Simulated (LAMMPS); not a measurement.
System: a symmetric tilt boundary about [1-10] in Cu (fcc), boundary plane (221) of one grain on (-2-21) of the other.

Method: classical force field (static), pair style eam, the elements' _smf7.eam files (smf7) (LAMMPS).

Starting crystal:

```
Cu
1.0
    3.61500     0.00000     0.00000
    0.00000     3.61500     0.00000
    0.00000     0.00000     3.61500
Cu
4
Direct
  0.00000   0.00000   0.00000
  0.00000   0.50000   0.50000
  0.50000   0.00000   0.50000
  0.50000   0.50000   0.00000
```

Problem. What does the simulation give for the disorientation (full cubic symmetry), the boundary energy (lowest found), the excess volume?

Solution. disorientation (full cubic symmetry): 38.94 °; boundary energy (lowest found): 0.790 J/m²; excess volume: 0.20 Å.
